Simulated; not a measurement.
GeSe (model structure, within 0.1 Å of Fm-3m, No. 225, 4 atoms in the cell): volume per atom by level of theory

No measured value is used here.

```csv
level (code),value (Å³/atom)
PBE,22.70
PBEsol,[?]
PBE-D3(BJ),21.77
```

Task: Some entries are withheld; supply them.

Result: 
- PBEsol, value (Å³/atom): 21.50

PBE-D3(BJ): a distance lies near a switch of the dispersion term, which can move the cell. The program's density-functional and Hartree–Fock values are scalar-relativistic unless marked +SOC, with PAW data made under PBE.

A model structure was made by putting elements into a prototype or built by hand; it is no filed structure, need not be a known phase, and can be a saddle point held by its symmetry.
